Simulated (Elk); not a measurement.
A self-consistent single point of CeO₂ (Fm-3m, 3 atoms in the cell) with Elk.

Computed with PBE, all-electron FP-LAPW, Elk's shipped species files, APW+lo basis with extra local orbitals (Elk).

The change in words: lattice scaled by 0.98. Reference geometry:
```
CeO2
1.0
    0.00000     2.71284     2.71284
    2.71284     0.00000     2.71284
    2.71284     2.71284     0.00000
Ce O
1 2
Direct
  0.00000   0.00000   0.00000
  0.25000   0.25000   0.25000
  0.75000   0.75000   0.75000
```

Reference input (self-consistent single point, DFT, PBE, all-electron FP-LAPW, Elk's shipped species files, APW+lo basis with extra local orbitals): xctype = 20; rgkmax = 8; stype = 3; swidth = 0.00183747 Ha; ngridk = 9 9 9; gmaxvr = 14 1/bohr; nxlo = 2; lorbcnd = true; rmtscf = 0.9; lmaxi = 2. This run's input differs from it in these lines:

```diff
@@ -31,5 +31,5 @@
 avec
-    0.0000000000    5.1265321788    5.1265321788
-    5.1265321788    0.0000000000    5.1265321788
-    5.1265321788    5.1265321788    0.0000000000
+    0.0000000000    5.0240013085    5.0240013085
+    5.0240013085    0.0000000000    5.0240013085
+    5.0240013085    5.0240013085    0.0000000000
```

Output (repeated stretches shortened):

```
│ Self-consistent loop started │
│ Loop number : 1 │
 total energy                :     -8978.52285702
│ Loop number : 2 │
 total energy                :     -8979.30298941
RMS change in Kohn-Sham potential (target) :    1.319041481     (  0.1000000000E-05)
Absolute change in total energy (target)   :   0.7801323845     (  0.1000000000E-03)
│ Loop number : 3 │
 total energy                :     -8981.39490727
RMS change in Kohn-Sham potential (target) :    1.258776852     (  0.1000000000E-05)
Absolute change in total energy (target)   :    2.286950964     (  0.1000000000E-03)
│ Loop number : 4 │
   [... lines left out ...]
Absolute change in total energy (target)   :   0.5418455760     (  0.1000000000E-03)
│ Loop number : 198 │
 total energy                :     -9017.99798707
RMS change in Kohn-Sham potential (target) :   0.2136027140E-01 (  0.1000000000E-05)
Absolute change in total energy (target)   :   0.4878935840     (  0.1000000000E-03)
│ Loop number : 199 │
 total energy                :     -9017.93705785
RMS change in Kohn-Sham potential (target) :   0.2054222667E-01 (  0.1000000000E-05)
Absolute change in total energy (target)   :   0.1829026194     (  0.1000000000E-03)
│ Loop number : 200 │
Reached self-consistent loops maximum

Energies :
 Fermi                       :     0.384619925267
 total energy                :     -9018.16224435

Density of states at Fermi energy :   0.6003797922E-07
 (states/Hartree/unit cell)

Estimated indirect band gap :   0.8522074128E-01
 from k-point     18 to k-point     10
Estimated direct band gap   :   0.8770415602E-01
 at k-point     18

Charges :
 core                        :    50.00000000
 valence                     :    24.00000000
 interstitial                :    4.355616440
 muffin-tins (core leakage)
  species :    1 (Ce)
   atom    1                 :    55.12367388     (  0.5894867587E-03)
  species :    2 (O)
   atom    1                 :    7.260354842     (  0.8209199431E-07)
   atom    2                 :    7.260354842     (  0.8209199431E-07)
 total in muffin-tins        :    69.64438356
 total calculated charge     :    74.01129161
 total charge                :    74.00000000
 error                       :   0.1129161359E-01

│ Self-consistent loop stopped │
```

The run ended unconverged after 200 iterations, with the total energy still jumping by tenths of a hartree. Elk also warned of an eigenvalue (-19.8 Ha) far below its lowest linearisation energy (-3.4 Ha). The printed energy, gap and charges are therefore those of the last iteration, not ground-state values of compressed CeO₂. 

The starting cell has typed, rounded lattice constants, without a prior relaxation at this level. Its lattice was rescaled by a random factor within 2.5 % of one. For this run, on top of that: lattice scaled by 0.98. Spin-orbit coupling is off. Values depend on the basis (sphere radii, cutoffs, local orbitals), which need not be converged.

Cost on one core of a shared machine: roughly 6 min.
